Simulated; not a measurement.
For ZnS (P6₃mc, No. 186, 16 atoms in the cell; start COD 9000086; 8H polytype, with eight ZnS layers stacked along c; not the two-layer wurtzite cell), PBE-D3(BJ) (plane waves, PAW) gives:

```
Item                                   Value
------------------------------  ------------
equilibrium lattice constant a       3.799 Å
c axis length                       24.854 Å
cohesive energy                 3.21 eV/atom
```

What does r²SCAN+rVV10 (plane waves, PAW) give for the same quantities?


- lattice constant a: 3.795 Å (decreases by 0.1 %)
- lattice parameter c: 24.821 Å (shrinks by 0.1 %)
- cohesive energy: 3.35 eV/atom (rises by 0.14 eV/atom)

Changes are worked out from the printed values.

Unless a cell is named, each level is at its own relaxed cell (PBE-D3(BJ) 19.42, r²SCAN+rVV10 19.34 Å³/atom).

Caveats: the relaxation could not lower the start's symmetry, so the cell can be a saddle point above a distorted one (PBE-D3(BJ), r²SCAN+rVV10). The program's density-functional and Hartree–Fock values are scalar-relativistic unless marked +SOC, with PAW data made under PBE.
